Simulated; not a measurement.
Adsorption energy and surface dipole of O2 on the 1x1 (100) surface of beta Ga2O3 (cut with top plane Ga + 2 O), one in a 2x1 cell, started at the site 'top O #2', worked from the runs' numbers; total energies count from the potentials' own zero.

Host crystal: beta Ga2O3, with a band gap (PBE, scalar-relativistic without spin-orbit coupling).

These are PBE with D3(BJ) dispersion (plane waves to 420 eV, PAW) values and carry that method's errors.

Slab: 42 atoms, 10.2 Å thick at the start under the adsorbate (thin: gaps and levels are the slab's own); k 3x4x1, smearing 0.01 eV, dipole-corrected; 20 atoms held, the rest relaxed; no symmetry held; spin-polarised from one start with parallel moments (other orders not tried), ending with about 2.0 μB a cell; orders that need a larger cell were not tried, no spin-orbit, no U. At the end no host atom lies within bonding distance. In D3-corrected PBE it is, or lies within 0.03 eV of, the lowest of the starts that converged.

```json
[
 {"quantity": "slab with the adsorbate", "value": "-75294.756 eV"},
 {"quantity": "clean slab, same cell and mesh", "value": "-74164.705 eV"},
 {"quantity": "reference, O2(g)", "value": "-1129.944 eV"},
 {"quantity": "area of the cell", "value": "36.24 Å²"},
 {"quantity": "change of the step from the bottom to the top vacuum level", "value": "-0.116 eV"}
]
```

**Question.** What is the adsorption energy against this reference?

**Answer.** E(slab + adsorbate) − E(slab) − E(reference) = -0.11 eV, so in this state the adsorbate is more stable than in the reference, at a coverage of 2.76 a nm².

**Question.** What dipole does adsorption add to the slab along the outward normal (Helmholtz relation, ε₀ = 0.005526 e/(V·Å))?

**Answer.** p = −ε₀·A·ΔV = 0.023 e·Å = 0.11 D; its positive end points to the vacuum, which lowers the vacuum level.
